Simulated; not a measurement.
# By hand: formation energy of Al3GaN4 (P3m1) from the elements

Consider the formation energy of Al3GaN4 (P3m1) from the elements. Reaction: Ga (Cmce) + 3 Al (fcc) + 2 N2 (gas) → Al3GaN4 (P3m1). The sign is products less reactants. The value is per atom of the solid.

Al3GaN4 (P3m1), 8 atoms in the cell; this is a structure built by hand that this text hasn't matched to a measured one. Conventional cell: a = b = 3.151 Å, c = 10.163 Å, α = β = 90.00°, γ = 120.00°.

Method: PAW, neutral cells at 0 K with nuclei at rest, on structures from PBE. The program runs with its default PAW set. Other levels take these structures, unless marked own geometry. A dispersion term (D3(BJ), or D4 for r2SCAN) was computed beside these levels and is taken off wherever the name lacks it.

Total energies of the cells in eV, at zero smearing width. They compare only within one column; the weights balance every element.

```
cell            atoms  weight           PBE  r2SCAN (own geometry)
--------------  -----  ------  ------------  ---------------------
Al3GaN4 (P3m1)      8      +4   -6940.62998            -6961.79983
Ga (Cmce)           4      −1  -15132.08234           -15161.07351
Al (fcc)            1     −12    -537.50370             -540.41165
N2 (gas)            2      −8    -768.02626             -769.62400
```

PBE: 4 × (-6940.62998) − (-15132.08234) − 12 × (-537.50370) − 8 × (-768.02626) = -36.183 eV; dividing by 32 atoms gives -1.13 eV/atom.

r2SCAN (own geometry): 4 × (-6961.79983) − (-15161.07351) − 12 × (-540.41165) − 8 × (-769.62400) = -44.194 eV; dividing by 32 atoms gives -1.38 eV/atom.

What follows from the PBE value: A formula unit of Al3GaN4 has 8 atoms, so it forms with -1.1307 × 8 = -9.046 eV, or -872.8 kJ/mol at 96.485 kJ/mol per eV.
